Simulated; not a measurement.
Take Tl in the hcp (Mg type) structure (space group P6_3/mmc, No. 194; a = 3.4761 Å, c = 5.4715 Å; relaxed with 0.1 eV smearing) as the base. Axes: x lies along a and z along c of the hexagonal cell.

Method: PBEsol, spin-orbit coupling left out.

The change: the cell is compressed by 3.00 % along x with no lateral relaxation; the atoms relax in the strained cell.

Q: Predict the stress tensor and what it implies for the stiffness.

A: Stress of the strained cell less that of the base (GPa, compression positive):
```
    1.4     0.0     0.0
    0.0     1.1     0.0
    0.0     0.0     1.0
```

Then −Δσ_ii/ε with ε = -0.0300 gives secant stiffness values (nonlinear terms included at this strain): C11 ≈ 46 GPa, C12 ≈ 36 GPa and C13 ≈ 33 GPa.

No phonon test of stability was made.
